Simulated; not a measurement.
**A computed series for Pb: pressure series**

Consider Pb in the fcc (Cu type) structure (space group Fm-3m, No. 225; a = 4.931 Å).

Cell and atoms are relaxed at each pressure.

Levels (PAW): PBEsol (420 eV, no spin-orbit coupling); r2SCAN (500 eV, no spin-orbit coupling); PBEsol+SOC (420 eV, noncollinear with spin-orbit coupling).

Pressures by level, all at the geometries relaxed with PBEsol:

```json
[
 {"case": "base", "PBEsol": "0.0 GPa", "r2SCAN": "1.8 GPa", "PBEsol+SOC": "0.0 GPa"},
 {"case": "pressure −2 GPa", "PBEsol": "-2.0 GPa", "r2SCAN": "-0.4 GPa", "PBEsol+SOC": "-1.8 GPa"},
 {"case": "pressure −1 GPa", "PBEsol": "-1.0 GPa", "r2SCAN": "0.7 GPa", "PBEsol+SOC": "-0.9 GPa"},
 {"case": "pressure 3 GPa", "PBEsol": "3.0 GPa", "r2SCAN": "5.1 GPa", "PBEsol+SOC": "2.7 GPa"},
 {"case": "pressure 7 GPa", "PBEsol": "7.0 GPa", "r2SCAN": "9.4 GPa", "PBEsol+SOC": "6.5 GPa"},
 {"case": "pressure 15 GPa", "PBEsol": "15.0 GPa", "r2SCAN": "18.0 GPa", "PBEsol+SOC": "14.4 GPa"},
 {"case": "pressure 75 GPa", "PBEsol": "75.0 GPa", "r2SCAN": "81.5 GPa", "PBEsol+SOC": "73.1 GPa"},
 {"case": "pressure 100 GPa", "PBEsol": "100.0 GPa", "r2SCAN": "107.6 GPa", "PBEsol+SOC": "97.6 GPa"}
]
```

Single points use the geometry relaxed with PBEsol. Their cutoffs differ, which shifts pressures a little. The spin-orbit shifts are approximate. Load acts through the strain it causes; cell and atoms are relaxed under it. Stability against distortions was not tested. Measured, Pb leaves this structure (for hcp) near 14 GPa (room temperature; as listed in arXiv:1906.07825).
